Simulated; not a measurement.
**BaTiO3, carrier doping**

The parent structure is BaTiO3 (space group R3m, No. 160; a = 5.635 Å, c = 6.925 Å (hexagonal axes)).

Carriers are added at fixed cell with a uniform background; the Fermi–Dirac width is that of 300 K.

Level of theory: PBEsol, spin-orbit coupling left out.

Notes on the quantities. Fermi level from band edge: Fermi level relative to the doped band's edge (positive inside the band; to 0.05 eV).

```tsv
electron density (10^21 cm⁻³)	Fermi level from band edge (eV)
2	0.20
3	?
10	0.65
20	1.10
```

### Question
Fit E_F = C n^s, fitted as a line in log–log form (a parabolic band gives s = 2/3) to the rows shown and predict the withheld row.

### Answer
Least squares on the printed values gives C = 0.12 eV, s = 0.74 (largest residual 0.01 eV); this predicts 0.27 eV, and the run gives 0.25 eV, in agreement.

Charged cell with a jellium background: band edges are those of the host's band count, energies are not comparable with the neutral cell, and many-body gap narrowing is missing. No phonon test of stability was made. The final runs are not spin-polarised. This is not the structure that BaTiO3 has at room temperature and ambient pressure.
